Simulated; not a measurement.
# Effect of biaxial strain +2.50 %, plane normal [111], relaxed out of plane on SrTiO3

Consider SrTiO3 in the cubic perovskite structure (space group Pm-3m, No. 221; a = 3.854 Å). Axes: x, y, z lie along the cube axes.

The change: tensile biaxial strain of 2.50 % in the plane normal to [111], as in epitaxy on a mismatched substrate; the out-of-plane cell vector and the atoms relax.

Method: LDA, PAW, cutoff 420 eV, scalar-relativistic without spin-orbit coupling. Settings: 9×9×9 k-points, 0.05 eV Fermi–Dirac smearing.

Space group: R-3m (No. 166) (base Pm-3m (No. 221))
Shortest interatomic distance: 1.949 Å (base 1.927 Å)
Energy relative to the base (free energy F): +17 meV/atom
Band gap: 1.64 eV (base 1.85 eV)
Gap character: indirect, T → Γ
Out-of-plane strain: -1.59 %
Ratio −ε⊥/ε∥: 0.64
Mean in-plane stress (compression positive): -9.3 GPa

Cost of the whole job for the changed cell (relaxation, final SCF and bands): about 40 core-seconds (a rough figure).

Whether these cells are dynamically stable was not tested. The final runs are not spin-polarised. Many cubic perovskites are stable only at high temperature; tilts and polar distortions were not tested. k-point labels follow each cell's own Brillouin zone.
